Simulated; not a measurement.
YN under load (space group I4/mmm), r2SCAN with spin-orbit coupling, rigid bands. Condition of this run: uniaxial stress zz = 1 GPa (compression positive) (the target of the relaxation). Band gap 0.55 eV, N_c = 1.02e19 cm⁻³ and N_v = 1.93e19 cm⁻³ at 300 K, conductivity masses along z (a = (0.00, 2.45, 2.44) Å; b = (2.45, 0.00, 2.44) Å; c = (2.45, 2.45, 0.00) Å) of 0.260 mₑ (electrons) and 0.450 mₑ (holes). Take k_BT = 0.02585 eV.

Task: Find the intrinsic carrier density and the intrinsic Fermi level.

Result: n_i = √(N_c N_v) exp(−E_g/2k_BT) = 1.40e19 × exp(−10.64) = 3.4e14 cm⁻³. The level lies (k_BT/2) ln(N_v/N_c) = 8 meV from mid-gap (positive towards the conduction band). Each 0.1 eV added to the gap lowers n_i by a factor of 6.9.

Task: What built-in voltage has an abrupt junction with N_A = 1e16 and N_D = 1e17 cm⁻³, all dopants ionised?

Result: V_bi = E_g/e − (k_BT/e) ln(N_c N_v/(N_A N_D)) = 0.55 − 0.02585 × 12.19 = 0.23 V, for the computed gap.

Task: What thermal injection velocity √(2k_BT/πm) limits a ballistic channel along the direction named?

Result: 1.06e7 cm/s for electrons and 8.02e6 cm/s for holes, a ratio of √(m_h/m_e) = 1.32, for dilute carriers.

Rigid bands with the computed gap; masses take one relaxation time for all states.
